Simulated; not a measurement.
**Band edges of wurtzite AlN (P6_3mc) under biaxial stress in the basal plane**

Cell and atoms are relaxed with PBEsol to each stress (compression positive); bands and masses by PBE with spin-orbit coupling, rigid bands (plane waves, PAW). Strains are changes of length against the unloaded cell.

AlN has the hexagonal space group P6₃mc (No. 186), the wurtzite structure, Pearson symbol hP4. Conventional cell: a = b = 3.114 Å, c = 4.984 Å, α = β = 90.00°, γ = 120.00°. Al on 2b sees 4 N at 1.892–1.904 Å (tetrahedral). N on 2b sees 4 Al at 1.892–1.904 Å (tetrahedral). (Neighbours: up to the widest gap in distance over summed covalent radii, below 1.35, at either atom; cation-cation and far metal-metal contacts left out.)

| stress (GPa) | strain c (%) | strain basal x (%) | gap (eV) | mₑ* c | mₑ* basal x | mₕ* c | mₕ* basal x |
|---|---|---|---|---|---|---|---|
| -18.00 | -3.81 | 5.05 | 3.189 | 0.30 | 0.28 | 0.32 | 2.3 |
| -13.50 | -2.39 | 3.49 | 3.478 | 0.30 | 0.29 | 0.33 | 2.6 |
| -9.00 | -1.42 | 2.20 | 3.733 | 0.30 | 0.30 | 0.35 | 3.0 |
| -4.50 | -0.65 | 1.04 | 3.962 | 0.30 | 0.30 | 0.37 | 3.3 |
| 0 | 0 | 0 | 4.175 | 0.30 | 0.31 | 0.42 | 3.7 |
| 4.50 | 0.56 | -0.96 | 4.372 | 0.30 | 0.32 | 0.63 | 4.0 |
| 9.00 | 1.07 | -1.85 | 4.505 | 0.29 | 0.33 | 3.1 | 2.8 |
| 13.50 | 1.52 | -2.69 | 4.539 | 0.29 | 0.34 | 3.8 | 2.3 |

c is the normal of the loaded plane; basal y strains as basal x. Masses are conductivity masses at 300 K in electron masses.

Q: From the two loads next to zero, find the biaxial modulus and the ratio of out-of-plane to in-plane strain.

A: Between -4.50 and 4.50 GPa the strain along basal x changes by -2.00 % and that along c by 1.21 %. The modulus is 9.00/0.0200 = 450 GPa and the ratio of the strains about -0.6 (PBEsol, atoms relaxed).

Q: Is the response still linear at the largest tension?

A: The modulus predicts 4.00 % at -18.00 GPa; the table has 5.05 %, so the crystal is softer there.

Q: How fast does the gap move on either side of zero load?

A: Under tension, (3.962 − 4.175) eV over -4.50 GPa = 47 meV/GPa, or about -20 eV per unit strain; under compression, (4.372 − 4.175) eV over 4.50 GPa = 44 meV/GPa, or about -21 eV per unit strain. The slope is slightly smaller under compression, which fits the whole table: from the largest tension to the largest compression, each equal step of load raises the gap by less than the step before.

Masses are those of dilute carriers in rigid bands with one relaxation time, without polarons. Third decimals of gaps are kept for the arithmetic. Every relaxation keeps the wurtzite phase (space group P6_3mc under this load), so a transition, a distortion that breaks the symmetry or fracture can't show.
